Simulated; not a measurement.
Response to strain in Sn

The parent structure is Sn in the diamond structure (space group Fd-3m, No. 227; a = 6.656 Å; relaxed with 0.1 eV smearing). Axes: x, y, z lie along the cube axes.

Strains are applied to the cell and any free atomic positions relax; under biaxial strain the out-of-plane vector relaxes too.

Level of theory: PBE, without spin-orbit coupling, earlier PAW set.

Notes on the quantities. energy relative to the base: free energy F; pressure: mean of the normal stresses, compression positive.

```tsv
variant	energy relative to the base	volume per atom	space group	pressure
base	0 meV/atom	36.86 Å³	Fd-3m (No. 227)	0.0 GPa
biaxial strain +1.17 %, plane normal [001], relaxed out of plane	[?]	37.31 Å³	I4_1/amd (No. 141)	-0.4 GPa
biaxial strain +0.92 %, plane normal [110], relaxed out of plane	[?]	37.33 Å³	Imma (No. 74)	-0.4 GPa
biaxial strain +0.98 %, plane normal [111], relaxed out of plane	+1.6 meV/atom	37.39 Å³	R-3m (No. 166)	-0.5 GPa
biaxial strain +1.39 %, plane normal [111], relaxed out of plane	+3.3 meV/atom	37.61 Å³	R-3m (No. 166)	-0.7 GPa
isotropic strain −1.86 %	+14 meV/atom	34.84 Å³	Fd-3m (No. 227)	2.3 GPa
isotropic strain −0.31 %	+0.4 meV/atom	36.51 Å³	Fd-3m (No. 227)	0.3 GPa
uniaxial strain ε_xx = −2.39 %	+3.7 meV/atom	35.98 Å³	I4_1/amd (No. 141)	0.9 GPa
uniaxial strain ε_xx = −2.10 %	+2.9 meV/atom	36.08 Å³	I4_1/amd (No. 141)	0.8 GPa
uniaxial strain ε_xx = +2.64 %	[?]	37.83 Å³	I4_1/amd (No. 141)	-0.9 GPa
```

Question: What belongs in the blanks?

Answer: 
- biaxial strain +1.17 %, plane normal [001], relaxed out of plane, energy relative to the base: +1.7 meV/atom
- biaxial strain +0.92 %, plane normal [110], relaxed out of plane, energy relative to the base: +1.4 meV/atom
- uniaxial strain ε_xx = +2.64 %, energy relative to the base: +4.2 meV/atom

A biaxial case was relaxed in a doubled cell and then solved in the primitive one. Whether these cells are dynamically stable was not tested.
